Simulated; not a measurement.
Checking a run of the unnamed code on a (110) slab of NiGe (cut from a parent of space group no. 62; 16 atoms in the cell). The aim is a self-consistent single point with DFT, PBE, plane waves, PAW files.

Cell that was meant: a = 5.7396 Å, b = 6.3150 Å, c = 19.4439 Å, α = 90.00°, β = 90.00°, γ = 90.00°.

Part of the input:

Unnamed-code input:
```yaml
  lattice:
    - [5.739568, 0.000000, 0.000000]
    - [0.000000, 6.315046, 0.000000]
    - [0.000000, 0.000000, 9.943903]
  atoms:
    - { symbol: Ni, position_ang: [1.775076, 4.508697, 2.783408] }
    - { symbol: Ni, position_ang: [3.964492, 5.392134, 4.263806] }
    - { symbol: Ni, position_ang: [4.644860, 1.301872, 2.815507] }
    - { symbol: Ni, position_ang: [1.094708, 2.283912, 4.231707] }
    - { symbol: Ni, position_ang: [1.775076, 0.059128, 5.680097] }
    - { symbol: Ni, position_ang: [3.964492, 0.942565, 7.160495] }
    - { symbol: Ni, position_ang: [4.644860, 3.167349, 5.712196] }
    - { symbol: Ni, position_ang: [1.094708, 4.149389, 7.128396] }
    - { symbol: Ge, position_ang: [5.240340, 5.327947, 2.249997] }
    - { symbol: Ge, position_ang: [0.499228, 4.572876, 4.797207] }
    - { symbol: Ge, position_ang: [2.370556, 0.482615, 3.348798] }
    - { symbol: Ge, position_ang: [3.369012, 3.103163, 3.698396] }
    - { symbol: Ge, position_ang: [5.240340, 0.878379, 5.146696] }
    - { symbol: Ge, position_ang: [0.499228, 0.123308, 7.693906] }
    - { symbol: Ge, position_ang: [2.370556, 2.348092, 6.245507] }
    - { symbol: Ge, position_ang: [3.369012, 4.968640, 6.595105] }
kpoints:
  mp_grid: { grid: [4, 4, 1] }
hamiltonian:
```

Output (repeated stretches shortened):

```
   [... lines left out ...]
Symmetry: 2 space group operations
Space group: P-1 (ITA 2), of the structure as read, at distance tolerance 7.1e-5 Å
k-points: 10 of 16
Initial density: superposition of atomic densities (chi_scale 0.1, normalization cell, long waves kept (reshape's long-wave potential 0.01 eV rms))
Initial wavefunctions: pseudopotential atomic-orbital guess
Eigensolver: davidson
Functional: x = pbe(κ = 0.804, μ = 0.2195149727645171), c = pbe(β = 0.06672455060314922)
SCF iter   1: F=—  HF=-81091.720253 eV  |F-HF|=—  |Δ(HF+E_count)|=         —  Δρ=1.75e-1  dr2=1.14e2  ethr=3.10e-3  ⟨swp⟩=6.1  Hψ=5805  notcnv=0  defer=35
all-band conjugate gradients solve this SCF's bands
preconditioner: auto → LDOS
SCF iter   2: F=—  HF=-81166.457671 eV  |F-HF|=—  |Δ(HF+E_count)|=    7.47e1  Δρ=6.53e-1  dr2=1.20e3  ethr=3.10e-3  ⟨swp⟩=5.6  Hψ=3963  notcnv=0  defer=97  recentre
   [... lines left out ...]
SCF iter  12: F=—  HF=-81075.010537 eV  |F-HF|=—  |Δ(HF+E_count)|=   8.68e-7  Δρ=2.80e-5  dr2=2.29e-6  ethr=6.34e-9  ⟨swp⟩=2.0  Hψ=1847  notcnv=0  defer=91
SCF iter  13: F=—  HF=-81075.010538 eV  |F-HF|=—  |Δ(HF+E_count)|=   3.89e-7  Δρ=6.52e-6  dr2=1.44e-7  ethr=8.96e-10  ⟨swp⟩=2.0  Hψ=1883  notcnv=0  defer=91
SCF iter  14: F=-81075.010538 eV  HF=-81075.010538 eV  |F-HF|=6.72e-8  |Δ(HF+E_count)|=   7.18e-8  Δρ=5.63e-6  dr2=8.52e-8  ethr=3.91e-11  ⟨swp⟩=14.0  Hψ=6686  notcnv=0
SCF 1 converged in 14 iterations: F = -81075.010538 eV  dr2 = 8.52e-8
Free energy (F): -81075.010538 eV
Internal energy: -81074.659045 eV  (E = F + TS)
E sigma→0 (E₀):  -81074.834791 eV
Entropy (-TS):   -0.351493 eV (-21.968 meV/atom)
Fermi energy:    7.319556 eV
--- Forces (eV/Å), atoms counted from 1 ---
  atom   1  Ni    -0.46843678     0.64434590     0.45082262
  atom   2  Ni    -0.22823797    -0.14288547     0.00517879
  atom   3  Ni    -0.07917368    -0.45322731     0.71540228
  atom   4  Ni     0.07866537     0.27146498    -0.30948791
  atom   5  Ni     0.22823797     0.14288547    -0.00517879
  atom   6  Ni     0.46843678    -0.64434590    -0.45082262
  atom   7  Ni    -0.07866537    -0.27146498     0.30948791
   [... lines left out ...]
  atom  16  Ge     0.46680153    -0.01532383     0.74485606
--- Stress (GPa, compression-positive) ---
       -1.918644      -0.521102      -0.295232
       -0.521102       0.142210      -0.490076
       -0.295232      -0.490075      -0.573736
  P = ⅓ Tr σ = -0.7834 GPa (-7.834 kbar)
  The stress holds the Pulay correction. Without it, at fixed plane waves, as pw.x and ABINIT print it: P = -0.8291 GPa
```

Question: Is this run sound? If not, what is wrong?

Answer: The run is not sound. The fault is too little vacuum between periodic images. Layers that are a few Å apart interact, so the cell no longer models an isolated surface or sheet. To fix it, widen the vacuum. The run converged in 14 iterations without an error; against the sound input the free energy stays essentially unchanged (within 1 meV/atom) and the largest force goes from 0.926 to 0.915 eV/Å.

On the sound input: the starting cell comes from a database of computed structures (which also holds hypothetical and non-ambient phases and stackings), without a prior relaxation at this level. The slab is cut from that crystal, and its faces are unrelaxed. Its lattice was rescaled in the plane by a random factor within 2.5 % of one. Spin polarisation is off.
